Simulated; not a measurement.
Start from GaAs in the zinc blende structure (space group F-43m, No. 216; a = 5.659 Å).

It is then changed as follows: In replaces 75.0 % of the Ga, ordered in a cell of 8 atoms (starting symmetry Amm2) and fully relaxed.

The other end (x = 1) is InAs in the zinc blende structure (space group F-43m, No. 216): 28.20 Å³/atom, gap zero with PBEsol without spin-orbit coupling (real InAs is a narrow-gap semiconductor).

Levels (PAW, earlier PAW set): PBEsol (420 eV, spin-orbit coupling left out); HSE06 (420 eV, spin-orbit coupling left out); PBEsol+SOC (420 eV, with spin-orbit coupling).

One geometry, relaxed with PBEsol, under each level:

```json
[
 {"level": "PBEsol", "band gap": "zero", "pressure": "0.0 GPa"},
 {"level": "HSE06", "band gap": "…", "pressure": "–"},
 {"level": "PBEsol+SOC", "band gap": "zero", "pressure": "0.0 GPa"}
]
```

**Question.** Give the withheld HSE06 results.

**Answer.** 
- HSE06, band gap: 0.39 eV

Single points use the geometry relaxed with PBEsol. HSE06 was sampled on its mesh, a few special points and the semilocal edge points, so its gap is an upper bound. The spin-orbit shifts are approximate. Each cell is one ordered arrangement of few atoms, which overstates ordering effects compared with a random alloy. No phonon test of stability was made. The runs without spin-orbit coupling are not spin-polarised. Gaps under 0.05 eV, about the width of the smearing, are given as zero. The zero or small gap of In3GaAs4 and InAs can change with the level of theory.
